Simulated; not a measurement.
Terminations of the (100) surface of germanium, measured from the surface '1 pair of surface atoms bonded, H on every dangling bond'. Atoms come from or go to: Br: ½ Br2(g), Cl: ½ Cl2(g), Ga: alpha gallium, Ge: germanium, H: ½ H2(g), P: black phosphorus, Sb: rhombohedral Sb, Si: silicon, Sn: beta tin. ΔE is the energy of forming the row's surface from that one (negative: more stable at these reservoirs); the vacuum level's shift is aligned on the shared bottom. No zero-point or thermal terms. These are constructed structures in small cells; real faces may alloy, dewet or reconstruct in larger ones, and not all known structures of the face are among them. Slabs of about 17 Å with all that they carry, Fermi-Dirac smearing of 0.025 eV. Bottom of the slabs: built like the top, H on every dangling bond, free. Relaxed from the named starts with such symmetry as they have, on meshes of like density; energies extrapolated to zero smearing; no spin-orbit coupling, no U. Spin-polarised runs, if any, are marked in brackets, and their order is one that fits the cell; the others ran without spin. Where a second, spin-polarised start was run, the lower counts. A dash marks a value that is undefined for that row (no clear gap, or no work function of a gapped slab) or was not read reliably on its mesh.

Method: PBE (plane waves to 420 eV, PAW).

| surface | atoms added per 1x1 | ΔE per 1x1 (eV) | shift of the vacuum level (eV) | work function (eV) |
|---|---|---|---|---|
| 1 pair of surface atoms bonded, Sn on one of 2 surface atoms, no caps | -0.5 Ge, -1 H, +0.5 Sn | 0.43 | -0.07 | 4.19 |
| 1 pair of surface atoms bonded, P on one of 2 surface atoms (three bonds, no cap there), H on every dangling bond elsewhere | -0.5 Ge, -0.5 H, +0.5 P | ___ | 0.49 | – |
| 1 pair of surface atoms bonded, Sb on one of 2 atoms of the third shell, H on every dangling bond [spin start, no net moment] | -0.5 Ge, +0.5 Sb | 0.40 | -0.45 | – |
| 1 pair of surface atoms bonded, Sn on one of 2 surface atoms, Cl on every dangling bond | +1 Cl, -0.5 Ge, -1 H, +0.5 Sn | -1.38 | 1.65 | – |
| 1 pair of surface atoms bonded, P on one of 2 atoms of the third shell, H on every dangling bond [spin start, no net moment] | -0.5 Ge, +0.5 P | 0.34 | -0.18 | – |
| 1 pair of surface atoms bonded, Si on one of 2 surface atoms, no caps | -0.5 Ge, -1 H, +0.5 Si | ___ | 0.22 | – |
| 1 pair of surface atoms bonded, Sb on one of 2 surface atoms (three bonds, no cap there), H on every dangling bond elsewhere | -0.5 Ge, -0.5 H, +0.5 Sb | -0.10 | 0.12 | – |
| 1 pair of surface atoms bonded, Si on one of 2 atoms of the third shell, H on every dangling bond | -0.5 Ge, +0.5 Si | 0.07 | -0.01 | – |
| 1 pair of surface atoms bonded, no caps | -1 H | 0.50 | 0.04 | – |
| 1 pair of surface atoms bonded, Sn on one of 2 atoms of the third shell, no caps | -0.5 Ge, -1 H, +0.5 Sn | ___ | 0.00 | – |
| 1 pair of surface atoms bonded, Ga on one of 2 atoms under the surface, H on every dangling bond [spin start, no net moment] | +0.5 Ga, -0.5 Ge | 0.20 | 0.47 | 5.11 |
| 1 pair of surface atoms bonded, Br on every dangling bond | +1 Br, -1 H | ___ | 1.18 | – |

Task: What belongs in the gaps?

Result: 
- 1 pair of surface atoms bonded, P on one of 2 surface atoms (three bonds, no cap there), H on every dangling bond elsewhere, ΔE per 1x1 (eV): 0.01
- 1 pair of surface atoms bonded, Si on one of 2 surface atoms, no caps, ΔE per 1x1 (eV): 0.71
- 1 pair of surface atoms bonded, Sn on one of 2 atoms of the third shell, no caps, ΔE per 1x1 (eV): 0.52
- 1 pair of surface atoms bonded, Br on every dangling bond, ΔE per 1x1 (eV): -1.14
